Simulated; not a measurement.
```yaml
crystal:
  lattice:
    - [2.92893, 0.00000, 0.00000]
    - [-1.46447, 2.53653, 0.00000]
    - [0.00000, 0.00000, 33.65500]
  atoms:
    - { symbol: Ag, position: [0.00000, 0.00000, 0.99984] }
    - { symbol: Ag, position: [0.33333, 0.66667, 0.07135] }
    - { symbol: Ag, position: [0.00000, 0.00000, 0.14286] }
    - { symbol: Ag, position: [0.33333, 0.66667, 0.21436] }
    - { symbol: Ag, position: [0.00000, 0.00000, 0.28587] }
    - { symbol: Ag, position: [0.33333, 0.66667, 0.35724] }
    - { symbol: Ag, position: [0.66667, 0.33333, 0.42847] }
    - { symbol: Ag, position: [0.00000, 0.00000, 0.49984] }
    - { symbol: Ag, position: [0.66667, 0.33333, 0.57135] }
    - { symbol: Ag, position: [0.00000, 0.00000, 0.64286] }
    - { symbol: Ag, position: [0.66667, 0.33333, 0.71436] }
    - { symbol: Ag, position: [0.00000, 0.00000, 0.78587] }
    - { symbol: Ag, position: [0.66667, 0.33333, 0.85724] }
    - { symbol: Ag, position: [0.33333, 0.66667, 0.92847] }
```

Computed with PBE (plane waves to 420 eV, PAW). Scalar-relativistic, without spin–orbit coupling. Its k-point mesh 27×27×3, Fermi–Dirac width 0.1 eV.

Task: This stack holds a planar fault. Which, and at what energy?

Result: 2 × I2 fault in 2H of Ag (in a parent form that need not be the stable one), layers hhhhhcchhhhhcc; about -15 mJ/m² each.
